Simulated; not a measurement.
Take InSb in the zinc blende structure (space group F-43m, No. 216) as the base.

```
InSb
1.0
    0.00000     3.25944     3.25944
    3.25944     0.00000     3.25944
    3.25944     3.25944     0.00000
In Sb
1 1
Direct
  0.00000   0.00000   0.00000
  0.25000   0.25000   0.25000
```

Level of theory: PBEsol, no spin-orbit coupling.

Before the change:

```
Property       Value
--------  ----------
Density   5.67 g/cm³
```

Perturbation: a hydrostatic pressure of 9 GPa.

Q: What is the electron mass under this pressure, and can it be compared with the base?

A: The electron mass is 0.029 mₑ (at Γ). There is no like value for the base: PBEsol leaves it without a gap, though real InSb is a narrow-gap semiconductor. In this calculation the pressure opens a gap of 0.49 eV.

Q: Estimate the effect on the density.

A: The density increases by 0.90 g/cm³, from 5.67 g/cm³ to 6.57 g/cm³.

Spin-orbit coupling, missing from the scalar runs, can matter with Sb. The levels and masses belong to the bands next to the band gap. Load acts through the strain it causes; cell and atoms are relaxed under it. Masses are band curvatures over ±0.01 Å⁻¹ around the edge. No phonon test of stability was made. Tetrahedral semiconductors of this kind turn to denser phases somewhere between about 1 and 50 GPa; those were not computed. Real InSb leaves the zinc blende structure well below 9 GPa, so the compressed cell here is hypothetical. The final runs are not spin-polarised.
